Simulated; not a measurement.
Given:

```yaml
crystal:
  lattice:
    - [0.00000, 3.10727, 3.10727]
    - [3.10727, 0.00000, 3.10727]
    - [3.10727, 3.10727, 0.00000]
  atoms:
    - { symbol: Ga, position: [0.00000, 0.00000, 0.00000] }
    - { symbol: Sb, position: [0.75000, 0.75000, 0.75000] }
```

The numbers are results of PBE, rigid bands (plane waves, PAW, scalar-relativistic), not measurements. Condition of this run: functional PBE, cell relaxed with it. How the cell was made: cell and atoms relaxed with PBE.

Task: Is this a good metal at this level?

Result: No gap shows at this level, but r2SCAN opens one on the same cell, so the missing gap may be the functional's error (that test had no spin-orbit coupling). N(E_F) = 0.0023 states/eV a cell at 300 K and the Drude plasma energy along the best axis is 0.168 eV, against 9 to 13 eV for Cu, Ag and Al at such levels.

Spin-orbit coupling is left out; it can open or close a small gap.
